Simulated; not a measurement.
Consider SnTe in the rock salt structure (space group Fm-3m, No. 225; a = 6.409 Å). Axes: x, y, z lie along the cube axes.

All numbers come from plane-wave PAW DFT at the PBE level (unnamed code 420 eV), no spin-orbit coupling, earlier PAW set.

A first run, uniaxial strain ε_yy = +1.00 %, gives secant values C11 ≈ 110 GPa and C12 ≈ 3.4 GPa from its stress. A second run applies biaxial strain −2.77 %, plane normal [001], relaxed out of plane.

### Question
What does linear elasticity predict for −ε⊥/ε∥ in the second run, and what does the run give?

### Answer
Linear elasticity: 2 C12/C11 = 0.06. The run gives 0.06; any difference comes from nonlinear terms at these strains and numerical noise.

No phonon test of stability was made.
